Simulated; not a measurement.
Given:

```
MgSe
1.0
    0.01537     2.69565     2.69565
    2.69565     0.01537     2.69565
    2.71101     2.71101     0.00000
Mg Se
1 1
Direct
  0.00000   0.00000   0.00000
  0.50000   0.50000   0.50000
```

No spin polarisation.

Calculations: plane-wave PAW DFT at the LDA level (unnamed code 420 eV), no SOC. k-mesh 11×11×11 (Γ-centred); smearing 0.05 eV (Fermi–Dirac).

Task: Predict the pressure and band gap.

Result: The pressure (mean of the normal stresses, compression positive) comes out as 0.0 kbar and the band gap is 1.66 eV.

The cells carry an imposed strain or load. No phonon test of stability was made. The cell was made from MgSe in the rock salt structure (space group Fm-3m, No. 225) by this change: tensor shear ε_xy = +0.57 %.
